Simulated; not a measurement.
Step 1 of the relaxation of B on the Ti site in TiB2 (P6/mmm), charge 0: positions (Å) and forces (eV/Å). Calculation: PBE, PAW (plane waves to 420 eV). 4×4×4 Γ-centred k-points, no spin polarisation. The relaxation began from host sites. No random moves were made, so the site's symmetry is held.

```
144
Lattice="12.1280 0.0000 0.0000 -6.0640 10.5031 0.0000 0.0000 0.0000 9.6726" Properties=species:S:1:pos:R:3:forces:R:3 pbc="T T T"
B      0.0000     0.0000     0.0000    0.0000    0.0000    0.0000
B      0.0000     1.7505     1.6121    0.0000   -0.3133    0.0043
B      1.5160     0.8753     1.6121   -0.2713   -0.1566    0.0043
Ti     0.0000     0.0000     3.2242    0.0000    0.0000    0.3545
B      0.0000     1.7505     4.8363    0.0000    0.0032    0.0000
B      1.5160     0.8753     4.8363    0.0028    0.0016    0.0000
Ti     0.0000     0.0000     6.4484    0.0000    0.0000   -0.3545
B      0.0000     1.7505     8.0605    0.0000   -0.3133   -0.0043
B      1.5160     0.8753     8.0605   -0.2713   -0.1566   -0.0043
Ti    -1.5160     2.6258     0.0000    0.1062   -0.1840    0.0000
B     -1.5160     4.3763     1.6121    0.0004   -0.0214   -0.0045
B      0.0000     3.5010     1.6121    0.0000   -0.0645   -0.0479
Ti    -1.5160     2.6258     3.2242   -0.0039    0.0068   -0.0080
B     -1.5160     4.3763     4.8363   -0.0022    0.0042    0.0000
B      0.0000     3.5010     4.8363    0.0000   -0.0010    0.0000
Ti    -1.5160     2.6258     6.4484   -0.0039    0.0068    0.0080
B     -1.5160     4.3763     8.0605    0.0004   -0.0214    0.0045
B      0.0000     3.5010     8.0605    0.0000   -0.0645    0.0479
Ti    -3.0320     5.2516     0.0000    0.0000    0.0000    0.0000
B     -3.0320     7.0021     1.6121   -0.0183    0.0111   -0.0045
B     -1.5160     6.1268     1.6121    0.0046    0.0026    0.0059
Ti    -3.0320     5.2516     3.2242    0.0000    0.0000   -0.0116
B     -3.0320     7.0021     4.8363    0.0025   -0.0040    0.0000
B     -1.5160     6.1268     4.8363   -0.0069   -0.0040    0.0000
Ti    -3.0320     5.2516     6.4484    0.0000    0.0000    0.0116
B     -3.0320     7.0021     8.0605   -0.0183    0.0111    0.0045
B     -1.5160     6.1268     8.0605    0.0046    0.0026   -0.0059
Ti    -4.5480     7.8774     0.0000   -0.1062    0.1840    0.0000
B     -4.5480     9.6279     1.6121   -0.2713    0.1566    0.0043
B     -3.0320     8.7526     1.6121   -0.0558    0.0322   -0.0479
Ti    -4.5480     7.8774     3.2242    0.0039   -0.0068   -0.0080
B     -4.5480     9.6279     4.8363    0.0028   -0.0016    0.0000
B     -3.0320     8.7526     4.8363   -0.0008    0.0005    0.0000
Ti    -4.5480     7.8774     6.4484    0.0039   -0.0068    0.0080
B     -4.5480     9.6279     8.0605   -0.2713    0.1566   -0.0043
B     -3.0320     8.7526     8.0605   -0.0558    0.0322    0.0479
Ti     3.0320     0.0000     0.0000   -0.2125    0.0000    0.0000
B      3.0320     1.7505     1.6121   -0.0558   -0.0322   -0.0479
B      4.5480     0.8753     1.6121   -0.0187   -0.0103   -0.0045
Ti     3.0320     0.0000     3.2242    0.0078    0.0000   -0.0080
B      3.0320     1.7505     4.8363   -0.0008   -0.0005    0.0000
B      4.5480     0.8753     4.8363    0.0048    0.0002    0.0000
Ti     3.0320     0.0000     6.4484    0.0078    0.0000    0.0080
B      3.0320     1.7505     8.0605   -0.0558   -0.0322    0.0479
B      4.5480     0.8753     8.0605   -0.0187   -0.0103    0.0045
Ti     1.5160     2.6258     0.0000   -0.1062   -0.1840    0.0000
B      1.5160     4.3763     1.6121   -0.0004   -0.0214   -0.0045
B      3.0320     3.5010     1.6121   -0.0183   -0.0111   -0.0045
Ti     1.5160     2.6258     3.2242    0.0039    0.0068   -0.0080
B      1.5160     4.3763     4.8363    0.0022    0.0042    0.0000
B      3.0320     3.5010     4.8363    0.0025    0.0040    0.0000
Ti     1.5160     2.6258     6.4484    0.0039    0.0068    0.0080
B      1.5160     4.3763     8.0605   -0.0004   -0.0214    0.0045
B      3.0320     3.5010     8.0605   -0.0183   -0.0111    0.0045
Ti     0.0000     5.2516     0.0000    0.0000   -0.0072    0.0000
B      0.0000     7.0021     1.6121    0.0000    0.0000    0.0116
B      1.5160     6.1268     1.6121   -0.0046    0.0026    0.0059
Ti     0.0000     5.2516     3.2242    0.0000    0.0121    0.0215
B      0.0000     7.0021     4.8363    0.0000    0.0000    0.0000
B      1.5160     6.1268     4.8363    0.0069   -0.0040    0.0000
Ti     0.0000     5.2516     6.4484    0.0000    0.0121   -0.0215
B      0.0000     7.0021     8.0605    0.0000    0.0000   -0.0116
B      1.5160     6.1268     8.0605   -0.0046    0.0026   -0.0059
Ti    -1.5160     7.8774     0.0000   -0.0062    0.0036    0.0000
B     -1.5160     9.6279     1.6121   -0.0187    0.0103   -0.0045
B      0.0000     8.7526     1.6121    0.0000   -0.0053    0.0059
Ti    -1.5160     7.8774     3.2242    0.0105   -0.0061    0.0215
B     -1.5160     9.6279     4.8363    0.0048   -0.0002    0.0000
B      0.0000     8.7526     4.8363    0.0000    0.0079    0.0000
Ti    -1.5160     7.8774     6.4484    0.0105   -0.0061   -0.0215
B     -1.5160     9.6279     8.0605   -0.0187    0.0103    0.0045
B      0.0000     8.7526     8.0605    0.0000   -0.0053   -0.0059
Ti     6.0640     0.0000     0.0000    0.0000    0.0000    0.0000
B      6.0640     1.7505     1.6121    0.0000    0.0053    0.0059
B      7.5800     0.8753     1.6121    0.0187   -0.0103   -0.0045
Ti     6.0640     0.0000     3.2242    0.0000    0.0000   -0.0116
B      6.0640     1.7505     4.8363    0.0000   -0.0079    0.0000
B      7.5800     0.8753     4.8363   -0.0048    0.0002    0.0000
Ti     6.0640     0.0000     6.4484    0.0000    0.0000    0.0116
B      6.0640     1.7505     8.0605    0.0000    0.0053   -0.0059
B      7.5800     0.8753     8.0605    0.0187   -0.0103    0.0045
Ti     4.5480     2.6258     0.0000   -0.0062   -0.0036    0.0000
B      4.5480     4.3763     1.6121    0.0046   -0.0026    0.0059
B      6.0640     3.5010     1.6121    0.0000    0.0000    0.0116
Ti     4.5480     2.6258     3.2242    0.0105    0.0061    0.0215
B      4.5480     4.3763     4.8363   -0.0069    0.0040    0.0000
B      6.0640     3.5010     4.8363    0.0000    0.0000    0.0000
Ti     4.5480     2.6258     6.4484    0.0105    0.0061   -0.0215
B      4.5480     4.3763     8.0605    0.0046   -0.0026   -0.0059
B      6.0640     3.5010     8.0605    0.0000    0.0000   -0.0116
Ti     3.0320     5.2516     0.0000    0.0000    0.0000    0.0000
B      3.0320     7.0021     1.6121    0.0183    0.0111   -0.0045
B      4.5480     6.1268     1.6121    0.0004    0.0214   -0.0045
Ti     3.0320     5.2516     3.2242    0.0000    0.0000   -0.0116
B      3.0320     7.0021     4.8363   -0.0025   -0.0040    0.0000
B      4.5480     6.1268     4.8363   -0.0022   -0.0042    0.0000
Ti     3.0320     5.2516     6.4484    0.0000    0.0000    0.0116
B      3.0320     7.0021     8.0605    0.0183    0.0111    0.0045
B      4.5480     6.1268     8.0605    0.0004    0.0214    0.0045
Ti     1.5160     7.8774     0.0000    0.0062    0.0036    0.0000
B      1.5160     9.6279     1.6121    0.0187    0.0103   -0.0045
B      3.0320     8.7526     1.6121    0.0558    0.0322   -0.0479
Ti     1.5160     7.8774     3.2242   -0.0105   -0.0061    0.0215
B      1.5160     9.6279     4.8363   -0.0048   -0.0002    0.0000
B      3.0320     8.7526     4.8363    0.0008    0.0005    0.0000
Ti     1.5160     7.8774     6.4484   -0.0105   -0.0061   -0.0215
B      1.5160     9.6279     8.0605    0.0187    0.0103    0.0045
B      3.0320     8.7526     8.0605    0.0558    0.0322    0.0479
Ti     9.0960     0.0000     0.0000    0.2125    0.0000    0.0000
B      9.0960     1.7505     1.6121    0.0558   -0.0322   -0.0479
B     10.6120     0.8753     1.6121    0.2713   -0.1566    0.0043
Ti     9.0960     0.0000     3.2242   -0.0078    0.0000   -0.0080
B      9.0960     1.7505     4.8363    0.0008   -0.0005    0.0000
B     10.6120     0.8753     4.8363   -0.0028    0.0016    0.0000
Ti     9.0960     0.0000     6.4484   -0.0078    0.0000    0.0080
B      9.0960     1.7505     8.0605    0.0558   -0.0322    0.0479
B     10.6120     0.8753     8.0605    0.2713   -0.1566   -0.0043
Ti     7.5800     2.6258     0.0000    0.0062   -0.0036    0.0000
B      7.5800     4.3763     1.6121   -0.0046   -0.0026    0.0059
B      9.0960     3.5010     1.6121    0.0183   -0.0111   -0.0045
Ti     7.5800     2.6258     3.2242   -0.0105    0.0061    0.0215
B      7.5800     4.3763     4.8363    0.0069    0.0040    0.0000
B      9.0960     3.5010     4.8363   -0.0025    0.0040    0.0000
Ti     7.5800     2.6258     6.4484   -0.0105    0.0061   -0.0215
B      7.5800     4.3763     8.0605   -0.0046   -0.0026   -0.0059
B      9.0960     3.5010     8.0605    0.0183   -0.0111    0.0045
Ti     6.0640     5.2516     0.0000    0.0000    0.0072    0.0000
B      6.0640     7.0021     1.6121    0.0000    0.0645   -0.0479
B      7.5800     6.1268     1.6121   -0.0004    0.0214   -0.0045
Ti     6.0640     5.2516     3.2242    0.0000   -0.0121    0.0215
B      6.0640     7.0021     4.8363    0.0000    0.0010    0.0000
B      7.5800     6.1268     4.8363    0.0022   -0.0042    0.0000
Ti     6.0640     5.2516     6.4484    0.0000   -0.0121   -0.0215
B      6.0640     7.0021     8.0605    0.0000    0.0645    0.0479
B      7.5800     6.1268     8.0605   -0.0004    0.0214    0.0045
Ti     4.5480     7.8774     0.0000    0.1062    0.1840    0.0000
B      4.5480     9.6279     1.6121    0.2713    0.1566    0.0043
B      6.0640     8.7526     1.6121    0.0000    0.3133    0.0043
Ti     4.5480     7.8774     3.2242   -0.0039   -0.0068   -0.0080
B      4.5480     9.6279     4.8363   -0.0028   -0.0016    0.0000
B      6.0640     8.7526     4.8363    0.0000   -0.0032    0.0000
Ti     4.5480     7.8774     6.4484   -0.0039   -0.0068    0.0080
B      4.5480     9.6279     8.0605    0.2713    0.1566   -0.0043
B      6.0640     8.7526     8.0605    0.0000    0.3133   -0.0043
```

The cell's energy here lies 0.067 eV above the relaxed end, reached after 4 steps.
